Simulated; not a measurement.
Band structure of a (100) slab of ZnS (cut from a parent of space group no. 216; 8 atoms in the cell).

```
ZnS
1.0
    3.73859     0.00000     0.00000
   -3.73859     3.73859     0.00000
    0.00000     0.00000    19.42790
S Zn
4 4
Direct
  0.50000   0.00000   0.25736
  0.50000   0.50000   0.39601
  0.50000   0.00000   0.53466
  0.50000   0.50000   0.67331
  0.00000   0.00000   0.46534
  0.00000   0.50000   0.32669
  0.00000   0.00000   0.74264
  0.00000   0.50000   0.60399
```

Level of theory: PBE, PAW files (plane waves).

Settings: basis.ecutwfc = 420 eV; kpoints.mp_grid.grid = 7 7 1; hamiltonian.xc = pbe; hamiltonian.pseudopotentials = {kind: paw} (an earlier, softer set of the program's PAW files); scf.occupations.method = fermi_dirac; scf.occupations.width = 0.136 eV; kpoints.band_path.path = [[0.5, 0.0, 0.0], [0.0, 0.0, 0.0], [0.0, 0.5, 0.0], [0.5, 0.0, 0.0]]; kpoints.band_path.npoints = 10.

The starting cell comes from a database of computed structures (which also holds hypothetical and non-ambient phases and stackings), without a prior relaxation at this level. The slab is cut from that crystal, and its faces are unrelaxed. Its lattice was rescaled in the plane by a random factor within 2.5 % of one. Spin polarisation is off, though cut faces can carry moments; the slab shows no gap. The two faces of this cut differ, and no dipole correction was used.

Levels in eV from the Fermi level, bands 33 to 40:
```tsv
point	33	34	35	36	37	38	39	40
M	-2.83	-2.32	-1.04	-1.00	0.90	0.92	3.06	3.44
Γ	-1.18	-0.83	-0.14	-0.03	0.41	2.23	2.76	3.08
X	-1.62	-1.03	-0.93	-0.20	0.57	2.57	3.50	4.23
```

Bands cross the Fermi level along this path, so the cell is metallic at this level.

Keys are those of the program.
